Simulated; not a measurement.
## zinc-blende BAs: the defect Be interstitial

Calculation: PBE, PAW (plane waves to 420 eV). A 2×2×2 supercell of 64 sites was used; the energies come from a 2×2×2 shifted sampling of its zone. Site at the start: void with 4As nearest. Energies of charged states are corrected for periodic images (point charge plus alignment at distant sites). Dielectric constants: PBE linear response of the host. Host gap at this level: 1.20 eV. A cell of this size leaves errors of a few tenths of an eV. Levels are measured in PBE's own, too narrow, gap. Spin–orbit coupling is left out. Each state is the lowest found from its start.

The name describes the start; the neighbours show where the added atom ended.

```json
[
 {"charge": "+2†", "moment (μB)": "not spin-polarised", "largest move off a lattice site (Å)": "0.11", "neighbours of the added atom at the end (Å)": "As 2.19, As 2.19, As 2.19, As 2.20", "image correction with alignment (eV)": "0.94"},
 {"charge": "+1†", "moment (μB)": "1.0", "largest move off a lattice site (Å)": "0.07", "neighbours of the added atom at the end (Å)": "B 2.07, B 2.07, B 2.07, B 2.07", "image correction with alignment (eV)": "0.32"},
 {"charge": "0†", "moment (μB)": "not spin-polarised", "largest move off a lattice site (Å)": "0.07", "neighbours of the added atom at the end (Å)": "B 2.05, B 2.05, B 2.05, B 2.05", "image correction with alignment (eV)": "0.00"}
]
```

† Not settled in this cell, so no level is given: charge +2: level within 0.1 eV of a band edge or past it; charge +1: carriers not clearly localised; charge 0: carriers not clearly localised.

Not the lowest form: the same atoms on another site or from another start ended lower, by 1.16 eV at charge +2. At charges +1 and 0 the added atom left its starting void for the one with 4 B nearest; only at +2 did it stay among the As atoms.
